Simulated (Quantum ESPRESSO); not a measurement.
**A short convergence ladder for MoP (P-6m2, 2 atoms in the cell)**

```
MoP
1.0
    3.22506     0.00000     0.00000
   -1.61253     2.79298     0.00000
    0.00000     0.00000     3.17273
Mo P
1 1
Direct
  0.00000   0.00000   0.00000
  0.33333   0.66667   0.50000
```

Base method: LDA (PZ), GBRV 1.5 ultrasoft (LDA) pseudopotentials (plane waves; Quantum ESPRESSO).

Base settings: ecutwfc = 40 Ry; ecutrho = 320 Ry; occupations = smearing; smearing = gaussian; degauss = 0.0073499 Ry; potentials = {Mo: mo_lda_v1.uspp.F.UPF, P: p_lda_v1.5.uspp.F.UPF}; K_POINTS = automatic 10 10 8 0 0 0; conv_thr = 1e-10 Ry; mixing_beta = 0.7.

Core times come from one kind of shared machine, to one figure; runs under 30 s give none.

**Zone-centre phonons against the mesh**

In this ladder: ph.x.tr2_ph = 1e-14; ph.x.fildyn = dyn.G; dynmat.x.fildyn = dyn.G; dynmat.x.asr = simple.

Frequencies are those of the unrelaxed cell, without the LO-TO term of polar crystals.

Only quantities that move along the ladder and can be compared are tabulated.

| K_POINTS | highest zone-centre frequency (cm⁻¹) | core time / last (rough) |
|---|---|---|
| automatic 3 3 3 0 0 0 | 425.9 | – |
| automatic 5 5 4 0 0 0 | 415.8 | 0.05 |
| automatic 7 7 7 0 0 0 | 402.6 | 0.07 |
| automatic 11 11 10 0 0 0 | 404.2 | 0.2 |
| automatic 17 17 15 0 0 0 | 400.6 | 0.6 |
| automatic 21 21 19 0 0 0 | 401.8 | 1 |

Coarsest K_POINTS that holds the highest zone-centre frequency within 5 cm⁻¹ of the last step, with all finer ones: automatic 7 7 7 0 0 0, at about 0.07 of the last step's time; the step before is off by 14 cm⁻¹.

On the base run: the starting cell comes from a database of computed structures (which also holds hypothetical and non-ambient phases and stackings), without a prior relaxation at this level. Its lattice was rescaled by up to half a per cent. Spin polarisation is off; with an odd number of electrons in the cell that forces a metal, and a magnetic state may lie lower. In the base run, with a pressure of about -6 GPa the cell is away from its equilibrium volume at this level.
